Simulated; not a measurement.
Take MoP (space group P-6m2, No. 187; a = 3.206 Å, c = 3.174 Å) as the base.

The other end (x = 1) is MoN (space group P-6m2, No. 187; a model cell, its experimental status unchecked): 9.90 Å³/atom, gap zero; this end may not be an ambient phase.

Method: DFT with PBEsol, PAW potentials and a 420 eV plane-wave cutoff, no SOC.

Now apply this change: N replaces 25.0 % of the P, ordered in a cell of 8 atoms (starting symmetry P-6m2) and fully relaxed.

Tabulated Pauling electronegativity and covalent radius: P 2.19, 1.07 Å; N 3.04, 0.71 Å.

Starting cell:

```yaml
crystal:
  lattice:
    - [-1.56210, -2.70564, 0.00000]
    - [-1.56210, 2.70564, 0.00000]
    - [0.00000, 0.00000, -12.37024]
  atoms:
    - { symbol: Mo, position: [0.00000, 0.00000, 0.00000] }
    - { symbol: Mo, position: [0.00000, 0.00000, 0.75000] }
    - { symbol: Mo, position: [0.00000, 0.00000, 0.50000] }
    - { symbol: Mo, position: [0.00000, 0.00000, 0.25000] }
    - { symbol: P, position: [0.33333, 0.66667, 0.87500] }
    - { symbol: P, position: [0.33333, 0.66667, 0.62500] }
    - { symbol: N, position: [0.33333, 0.66667, 0.37500] }
    - { symbol: P, position: [0.33333, 0.66667, 0.12500] }
```

**Question.** What does the calculation give for the mean first-shell distances and deviation of the volume from the linear after the change?

**Answer.** The mean first-shell distances amounts to P–Mo 2.420 Å (end compound 2.438 Å), N–Mo 2.248 Å (end compound 2.166 Å); the deviation of the volume from the linear (Vegard-type) interpolation amounts to -0.7 %.

Each cell is one ordered arrangement of few atoms, which overstates ordering effects compared with a random alloy. No phonon test of stability was made. All final runs are without spin polarisation. An odd electron count without spin: MoP and MoN.
